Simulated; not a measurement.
Defect migration in wurtzite CdS: interstitial Li, charge state +1. Computed with PBE, PAW (plane waves to 420 eV).

Cell of 72 host sites held at the relaxed PBE lattice; one k-point at (0.125, 0.250, 0.250); Fermi-Dirac width 0.01 eV, spin-restricted; finite-size errors left in. No zero-point or tunnelling terms. The charge state is imposed; whether it is stable for some Fermi level was not computed. Sites that were not tried may lie lower.

Barriers: single points on a 2×2×2 k-point mesh shifted by half a step along c at the bands' geometries.

Relaxed starting cell (atoms counted from 1):

```
Cd36LiS36
1.0
   12.58897     0.00000     0.00000
   -6.29448    10.90236     0.00000
    0.00000     0.00000    13.65792
Cd S Li
36 36 1
Direct
  0.23078   0.11418   0.24296
  0.22316   0.11080   0.75138
  0.22208   0.44335   0.24801
  0.22267   0.44493   0.75163
  0.22230   0.77668   0.24794
  0.22289   0.77625   0.75149
  0.55458   0.10860   0.24909
  0.55535   0.11028   0.74763
  0.55466   0.44495   0.24916
  0.55557   0.44369   0.74759
  0.55563   0.77686   0.24798
  0.55392   0.77621   0.75164
  0.88411   0.11458   0.24306
  0.88823   0.11084   0.75146
  0.89065   0.44475   0.24912
  0.88873   0.44383   0.74761
  0.88516   0.76889   0.24322
  0.88825   0.77590   0.75131
  0.11552   0.23238   0.50588
  0.11094   0.22273   0.00017
  0.11125   0.55608   0.50082
  0.11029   0.55572   0.99884
  0.11590   0.88438   0.50580
  0.11090   0.88922   0.99948
  0.44481   0.22323   0.49848
  0.44574   0.22359   0.99636
  0.44394   0.55617   0.50094
  0.44451   0.55574   0.99885
  0.44405   0.88898   0.50074
  0.44449   0.89000   0.99887
  0.77704   0.22350   0.49874
  0.77690   0.22363   0.99627
  0.77747   0.55604   0.49814
  0.77690   0.55478   0.99669
  0.76767   0.88463   0.50589
  0.77740   0.88933   0.99995
  0.21470   0.10725   0.43550
  0.22209   0.11135   0.93905
  0.22318   0.44688   0.43660
  0.22186   0.44434   0.93920
  0.22320   0.77671   0.43658
  0.22199   0.77803   0.93900
  0.55486   0.11060   0.43719
  0.55512   0.11098   0.93557
  0.55494   0.44518   0.43713
  0.55531   0.44495   0.93551
  0.55294   0.77666   0.43663
  0.55552   0.77809   0.93914
  0.89193   0.10765   0.43567
  0.88868   0.11139   0.93913
  0.88951   0.44526   0.43713
  0.88905   0.44503   0.93553
  0.89275   0.78570   0.43545
  0.88872   0.77805   0.93889
  0.10992   0.21946   0.18971
  0.11120   0.22212   0.69083
  0.11129   0.55501   0.18718
  0.11149   0.55523   0.68804
  0.11039   0.88912   0.18907
  0.11126   0.88815   0.69087
  0.44898   0.22420   0.18539
  0.44329   0.22123   0.68570
  0.44402   0.55514   0.18714
  0.44399   0.55525   0.68818
  0.44427   0.88812   0.18723
  0.44405   0.88785   0.68796
  0.77539   0.22414   0.18527
  0.77808   0.22127   0.68587
  0.77540   0.55073   0.18551
  0.77820   0.55617   0.68550
  0.77949   0.88927   0.18942
  0.77709   0.88812   0.69092
  0.99947   0.00142   0.37984
```
Cell charge +1.

End state 1 differs by these moves (Å; atoms that move under 0.08 Å are left out):

```tsv
atom	element	Δx	Δy	Δz
1	Cd	-0.08	-0.04	0.10
2	Cd	0.09	0.05	0.07
13	Cd	0.09	-0.04	0.09
14	Cd	-0.08	0.05	0.06
17	Cd	0.00	0.09	0.09
18	Cd	0.01	-0.09	0.06
19	Cd	0.00	-0.01	-0.17
23	Cd	-0.01	0.01	-0.17
35	Cd	0.01	0.01	-0.17
37	S	0.05	0.03	0.06
53	S	0.00	-0.06	0.06
56	S	0.00	-0.08	-0.07
60	S	-0.07	0.05	-0.07
72	S	0.07	0.05	-0.07
73	Li	0.03	-0.03	3.42
```

Q: Estimate the forward and backward barriers to end state 1 that PBE, PAW returns for this input.

A: forward 0.30 eV, backward 0.30 eV; at the saddle point atom 73 has neighbours 3 Cd at 2.71; 3 S at 2.47 Å. The check of the saddle point's order was inconclusive, and it lies on a symmetry element of the cell, where a band can be held.
